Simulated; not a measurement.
**ZnSe, response to strain**

The parent structure is ZnSe in the zinc blende structure (space group F-43m, No. 216; a = 5.733 Å). Axes: x, y, z lie along the cube axes.

Strains are applied to the cell and any free atomic positions relax.

Method: PBE/PAW, scalar-relativistic without spin-orbit coupling.

Candidates:
(a) uniaxial strain ε_zz = +0.50 %
(b) uniaxial strain ε_zz = −0.50 %
(c) uniaxial strain ε_zz = +2.00 %
(d) uniaxial strain ε_zz = +1.50 %

For the base:

```
Property   Result
--------  -------
Band gap  1.15 eV
```

### Question
Order them by band gap, lowest first.

### Answer
(c) uniaxial strain ε_zz = +2.00 % (1.05 eV), (d) uniaxial strain ε_zz = +1.50 % (1.08 eV), (a) uniaxial strain ε_zz = +0.50 % (1.13 eV), (b) uniaxial strain ε_zz = −0.50 % (1.16 eV)

Stability against distortions was not tested.
